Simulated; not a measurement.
## Brucite Ca(OH)₂ (model structure)

These are PBE (PAW) values and carry that method's errors.

Cell: relaxed at this level.

| Property | Value |
|---|---|
| interlayer binding energy | 9.1 meV/Å² |
| layer repeat distance | 5.004 Å |

Static lattice: no zero-point or thermal effects.

It cost about 2.9 core-minutes (a rough figure) of CPU time.

A model structure was made by putting elements into a prototype or built by hand; here it ended with the formula and space group of a phase in our tables.

The program is an electronic-structure code.
